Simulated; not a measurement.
Partial pair distribution functions of a relaxed model of amorphous silicon (Si64), broadened by 0.06 Å; density 2.35 g/cm³. All values below come from PBE, scalar-relativistic without spin-orbit coupling (plane waves to 420 eV, PAW).

Preparation: random packing, a CHGNet melt and quench, and a DFT relaxation. It is the lowest in DFT energy of 2 quenches. It is a model cell: composition and starting density were chosen by hand, and all elements were melted together. No dispersion term was used. Its density started from a set value of 2.35 and ended at 2.35 g/cm³. Cooling (nominally 58 K/ps over its main leg) ran many orders faster than in experiment, which tends to leave more defects and strain. Values belong to this one cell and scatter from quench to quench. The volume was held where the preparation left it, at a PBE pressure of 0.4 GPa. Stress components on the final sampling reach 2.0 GPa. On a 2×2×2 Γ-centred mesh force components of up to 0.18 eV/Å stay, since the relaxation ran on one k-point at (1/4, 1/4, 1/4).

| r (Å) | g Si-Si |
|---|---|
| 2.10 | 0.00 |
| 2.20 | 0.36 |
| 2.30 | 3.55 |
| 2.40 | 4.97 |
| 2.50 | 1.78 |
| 2.60 | 0.40 |
| 2.70 | 0.14 |
| 2.80 | 0.07 |
| 2.90 | 0.20 |
| 3.00 | 0.27 |
| 3.10 | 0.35 |
| 3.20 | 0.59 |
| 3.30 | 0.85 |
| 3.40 | 1.06 |
| 3.50 | 1.08 |
| 3.60 | 1.27 |
| 3.70 | 1.53 |
| 3.80 | 1.69 |
| 3.90 | 1.64 |
| 4.00 | 1.61 |
| 4.10 | 1.40 |
| 4.20 | 1.28 |
| 4.30 | 1.13 |
| 4.40 | 0.93 |
| 4.50 | 0.73 |
| 4.60 | 0.56 |
| 4.70 | 0.50 |
| 4.80 | 0.70 |
| 4.90 | 0.70 |
| 5.00 | 0.71 |
| 5.10 | 0.88 |
| 5.20 | 0.87 |
| 5.30 | 0.98 |
| 5.40 | 1.16 |

Within 2.72 Å each Si has 4.06 Si neighbours on average.
